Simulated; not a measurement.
Several settings converged on WS2 (P6_3/mmc, 6 atoms in the cell)

```
WS2
1.0
    1.57028    -2.71980     0.00000
    1.57028     2.71980     0.00000
    0.00000     0.00000    12.28304
W S
2 4
Direct
  0.33333   0.66667   0.25000
  0.66667   0.33333   0.75000
  0.33333   0.66667   0.87800
  0.66667   0.33333   0.37800
  0.66667   0.33333   0.12200
  0.33333   0.66667   0.62200
```

Base method: PBE (plane waves, PAW).

Base settings: basis.ecutwfc = 420 eV; kpoints.mp_grid.grid = 9 9 2; hamiltonian.xc = pbe; hamiltonian.pseudopotentials = {kind: paw} (the program's default PAW files); scf.occupations.method = fermi_dirac; scf.occupations.width = 0.05 eV.

The count of work is k-points × plane waves × bands × iterations; it is no time. Core times come from one kind of shared machine, to one figure; runs under 30 s give none.

**Zone-centre phonons against the cutoff**

In this ladder: scf.occupations.method = fixed; scf.occupations.width = default; phonons.method = dfpt; phonons.dielectric = true; phonons.rigid_motions = translations.

The mesh stays at the base's, so the ladder's end is converged at best in this setting alone.

Frequencies are those of the unrelaxed cell, without the LO-TO term of polar crystals.

Only quantities that move along the ladder and can be compared are tabulated.

ε∞ and Born charges come from denser meshes that the program picks itself.

```tsv
basis.ecutwfc	highest zone-centre frequency (cm⁻¹)	largest Born charge (mean of the diagonal) (e)	mean ε∞	core time / last (rough)
210 eV	430.8	0.490	11.267	0.4
295 eV	443.8	0.544	11.313	0.6
420 eV	442.9	0.546	11.320	0.9
505 eV	442.9	0.546	11.320	1
```

Coarsest basis.ecutwfc that holds the largest Born charge (mean of the diagonal) within 0.005 e of the last step, with all finer ones: 295 eV; the step before is off by 0.056 e.

Coarsest basis.ecutwfc that holds the mean ε∞ within 0.02 of the last step, with all finer ones: 295 eV; the step before is off by 0.052.

Coarsest basis.ecutwfc that holds the highest zone-centre frequency within 10 cm⁻¹ of the last step, with all finer ones: 295 eV; the step before is off by 12 cm⁻¹.

**The force threshold of a relaxation**

On WS2 (P3m1, 6 atoms in the cell): one atom moved by 0.15 angstrom.

In this ladder: relax = atoms.

The mesh stays at the base's, so the ladder's end is converged at best in this setting alone.

Only quantities that move along the ladder and can be compared are tabulated.

| relax.f_tol | largest force left (eV/Å) | relaxation steps |
|---|---|---|
| 0.2 eV/Å | 0.0686 | 4 |
| 0.05 eV/Å | 0.0024 | 4 |
| 0.02 eV/Å | 0.0023 | 4 |
| 0.001 eV/Å | 0.0001 | 6 |

Coarsest relax.f_tol that holds the largest force left within 0.01 eV/Å of the last step, with all finer ones: 0.05 eV/Å; the step before is off by 0.069 eV/Å.

**The size of the supercell around a displaced atom**

On WS2 (P6_3/mmc, 6 atoms in the cell), and larger cells.

Steps: 1 x 1 x 1 supercell, one W atom moved by 0.02 angstrom along z; 2 x 2 x 1 supercell, one W atom moved by 0.02 angstrom along z; 2 x 2 x 2 supercell, one W atom moved by 0.02 angstrom along z. The mesh is thinned roughly in proportion. The last step doubles the cell along c alone, so convergence with the in-plane size beyond 2 x 2 isn't tested.

Only quantities that move along the ladder and can be compared are tabulated.

```csv
atoms,largest change of a force by the displacement (eV/Å),count of work / last
6,0.6729,0.057
24,0.5946,0.50
48,0.5948,1.0
```

Smallest size that holds the largest change of a force by the displacement within 0.0005 eV/Å of the last step, with all finer ones: 24; the step before is off by 0.078 eV/Å.

On the base run: the starting cell has typed, rounded lattice constants, without a prior relaxation at this level. Its lattice was rescaled by up to half a per cent. In the base run, with a pressure of about 6 GPa the cell is away from its equilibrium volume at this level.

Keys are those of the program.
